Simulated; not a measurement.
Base system: TiN in the rock salt structure (space group Fm-3m, No. 225; relaxed with 0.1 eV smearing).

```
CELL_PARAMETERS angstrom
      0.00000     2.11696     2.11696
      2.11696     0.00000     2.11696
      2.11696     2.11696     0.00000
ATOMIC_POSITIONS crystal
  N  0.00000 0.00000 0.00000
  Ti 0.50000 0.50000 0.50000
```

Cartesian axes are those of the cell as printed.

All numbers come from plane-wave PAW DFT at the r2SCAN level (unnamed code 500 eV), no SOC, earlier PAW set.

The change: a pure shear with ε_xy = ε_yx = -0.0183; the atoms relax in the strained cell.

Predict the stress tensor and what it implies for the stiffness.

Stress of the strained cell less that of the base (GPa, compression positive):
```
    0.2     6.6     0.0
    6.6     0.2     0.0
    0.0     0.0    -0.1
```

Then −Δσ/γ with γ = 2ε = -0.0366 gives secant stiffness values (nonlinear terms included at this strain): C66 ≈ 180 GPa.

As a check, the harmonic strain energy −½ V₀ Δσ:ε is 7.1 meV/atom; the computed energy rise is 7.1 meV/atom.

Stability against distortions was not tested. All final runs are without spin polarisation.
